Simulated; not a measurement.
**Effect of isotropic strain −1.81 % on PbTiO3**

Consider PbTiO3 in the cubic perovskite structure (space group Pm-3m, No. 221; a = 3.966 Å).

Perturbation: an isotropic linear strain of −1.81 %; the atoms relax in the strained cell.

Computed with PBE (plane waves to 420 eV, PAW, no spin-orbit coupling). Settings: 8×8×8 k-points, 0.05 eV Fermi–Dirac smearing.

```tsv
quantity	base	changed	shift
volume per atom	12.48 Å³	11.82 Å³	-0.665 Å³
shortest interatomic distance	3.748 bohr	3.680 bohr	-0.068 bohr
energy relative to the base (free energy F)	0 meV/atom	+21 meV/atom	+21 meV/atom
pressure	0.01 GPa	10.73 GPa	+10.72 GPa
band gap	1.66 eV	1.58 eV	-0.070 eV
width of the top valence band	1.20 eV	1.38 eV	+0.18 eV
hole mass	0.24 mₑ along k, 0.77 mₑ across (at X)	0.22 mₑ along k, 0.75 mₑ across (at X)	–
valley order (the lowest conduction-band minima on the path, energy above the VBM, named in the base's zone)	Γ 1.66 eV	Γ 1.58 eV; a point along ⟨100⟩, about 0.1 Å⁻¹ from Γ 1.59 eV; X along ⟨100⟩ 1.59 eV; a point along ⟨111⟩, about 0.7 Å⁻¹ from Γ 2.65 eV	–
```

With Pb present, leaving out spin-orbit coupling can change the band edges. Effective masses come from finite differences of ±0.01 Å⁻¹. Along k means along the line from Γ to the band edge. Stability against distortions was not tested. The final runs are not spin-polarised. Many cubic perovskites are stable only at high temperature; tilts and polar distortions were not tested. This is not the structure that PbTiO3 has at room temperature and ambient pressure.

The program is an electronic-structure code.
